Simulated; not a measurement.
Functionals compared on a slab of composition Si4Cl (10 atoms a cell, 14.4 Å from the lowest to the highest atom), built from the crystal Si of space group 227, at the in-plane lattice given, in the program (plane waves, PAW). The structure was relaxed with PBE; the other rows are single points on it. Cutoff 420 eV (500 eV for r2SCAN). All three used the same k-mesh.

End structure:

```xyz
10
Lattice="3.8396 0.0000 0.0000 1.9198 3.3252 0.0000 0.0000 0.0000 32.5000" Properties=species:S:1:pos:R:3 pbc="T T T"
Si     1.9198     1.1084    10.0248
Si     3.8396     2.2168    10.8064
Si     3.8396     2.2168    13.1729
Si     0.0000     0.0000    13.9726
Si     0.0000     0.0000    16.3362
Si     1.9198     1.1084    17.1359
Si     1.9198     1.1084    19.5024
Si     3.8396     2.2168    20.2840
Cl     1.9198     1.1084     7.9499
Cl     3.8396     2.2168    22.3588
```

Set-up: 10 atoms; mesh 6x6x1; 0.025 eV smearing; dipole correction on; all atoms relaxed; symmetry of the start imposed; no spin, no spin-orbit, no U.

```tsv
functional	gap of the slab on its k-mesh (eV)	highest filled level below the top vacuum level (eV)	rough cost of the single point
PBE	0.87	5.68	–
r2SCAN	1.08	5.89	very roughly 30 core-seconds
HSE06	…	…	roughly 8 core-minutes
```

Q: Complete the blanks.

A: 
- HSE06, gap of the slab on its k-mesh (eV): 1.48
- HSE06, highest filled level below the top vacuum level (eV): 6.22

The program is a code for electronic structure.
